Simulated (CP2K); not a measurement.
## Short convergence ladders for the (100) slab of MgB2 (cut from a parent of space group no. 191; 6 atoms in the cell)

```xyz
6
Lattice="3.1054 0.0000 0.0000 0.0000 3.5376 0.0000 0.0000 0.0000 18.4824" Properties=species:S:1:pos:R:3 pbc="T T T"
Mg     0.7764     0.0000     7.8965
B      2.3291     1.7688     7.0000
B      2.3291     1.7688     8.7930
Mg     2.3291     0.0000    10.5859
B      0.7764     1.7688     9.6894
B      0.7764     1.7688    11.4824
```

Base method: PBEsol, GPW, DZVP-MOLOPT-SR-GTH basis, GTH-PBE potentials (GTH_POTENTIALS) (CP2K).

Base settings: CUTOFF = 1000 Ry; REL_CUTOFF = 50 Ry; SMEAR/METHOD = FERMI_DIRAC; ELECTRONIC_TEMPERATURE = 1160.45 K; KPOINTS/SCHEME = MONKHORST-PACK 5 4 1; GAMMA_CENTERED = T; XC_FUNCTIONAL = PBE:PBESOL; Mg/BASIS_SET = DZVP-MOLOPT-SR-GTH-q10; Mg/POTENTIAL = GTH-PBE-q10; B/BASIS_SET = DZVP-MOLOPT-SR-GTH-q3.

Core times come from one kind of shared machine, to one figure; runs under 30 s give none.

**The vacuum**

The mesh stays at the base's, so the ladder's end is converged at best in this setting alone.

Only quantities that move along the ladder and can be compared are tabulated; forces are left out, as grid noise moves with the cell. The free energy carries this noise too: its uneven jumps of a few meV/atom at large vacuum are no sign of slabs interacting across the gap, and the density grid is not converged at the base cutoff.

| vacuum between outermost atoms (Å) | free energy less the last step's (meV/atom) | core time / last (rough) |
|---|---|---|
| 3.0 | -20.59 | – |
| 4.0 | 5.86 | – |
| 5.0 | 3.10 | 0.2 |
| 7.0 | -0.41 | 0.2 |
| 10.0 | 1.56 | 0.3 |
| 14.0 | 0.14 | 0.4 |
| 20.0 | 2.70 | 0.5 |
| 30.0 | 0.00 | 1 |

Smallest vacuum between outermost atoms (Å) that holds the free energy within 5 meV/atom: not settled: the last two steps still differ by 2.7 meV/atom, over half the tolerance, so the ladder does not show it.

**The k-point mesh**

Moved along: GAMMA_CENTERED.

Only quantities that move along the ladder and can be compared are tabulated.

```csv
KPOINTS/SCHEME,free energy less the last step's (meV/atom),largest difference of a force vector from the last step's (eV/Å)
MONKHORST-PACK 2 2 1,142.83,1.236
MONKHORST-PACK 4 3 1,3.15,0.208
MONKHORST-PACK 5 4 1,-6.98,0.012
MONKHORST-PACK 6 5 1,0.09,0.153
MONKHORST-PACK 8 7 1,4.07,0.058
MONKHORST-PACK 11 9 1,1.31,0.026
MONKHORST-PACK 14 13 1,-0.01,0.004
MONKHORST-PACK 20 17 1,0.11,0.002
MONKHORST-PACK 27 24 1,0.00,0.000
```

Coarsest KPOINTS/SCHEME that holds the forces within 0.01 eV/Å of the last step, with all finer ones: MONKHORST-PACK 14 13 1; the step before is off by 0.026 eV/Å.

Coarsest KPOINTS/SCHEME that holds the free energy within 2 meV/atom of the last step, with all finer ones: MONKHORST-PACK 11 9 1; the step before is off by 4.1 meV/atom.

**The cutoff of the density grid**

The mesh stays at the base's, so the ladder's end is converged at best in this setting alone.

Only quantities that move along the ladder and can be compared are tabulated.

```tsv
CUTOFF	free energy less the last step's (meV/atom)	largest difference of a force vector from the last step's (eV/Å)	core time / last (rough)
500 Ry	-20.06	1.708	0.4
600 Ry	-22.44	0.747	0.3
700 Ry	-9.66	0.465	0.5
850 Ry	-4.80	0.811	0.4
1000 Ry	-3.75	0.721	0.6
1200 Ry	-2.86	0.279	1
1500 Ry	0.00	0.000	1
```

Coarsest CUTOFF that holds the free energy within 2 meV/atom: not settled: the last two steps still differ by 2.9 meV/atom, over half the tolerance, so the ladder does not show it.

Coarsest CUTOFF that holds the forces within 0.02 eV/Å: not settled: the last two steps still differ by 0.28 eV/Å, over half the tolerance, so the ladder does not show it.

On the base run: the starting cell has typed, rounded lattice constants, without a prior relaxation at this level. The slab is cut from that crystal, and its faces are unrelaxed. Its lattice was rescaled by up to half a per cent. Spin polarisation is off, though cut faces can carry moments; the slab shows no gap. Values carry the incompleteness of an atom-centred basis. The potentials were made for another functional than the one used. In the base run, forces exceed 1 eV/Å. Without a gap this mesh is coarse (it stands for a supercell whose shortest in-plane vector is 14 Å).

Left out of this page: 1 run of the series stopped by limits of time or memory; 1 run of the series outside the window shown, repeating another row's setting, or not comparable.
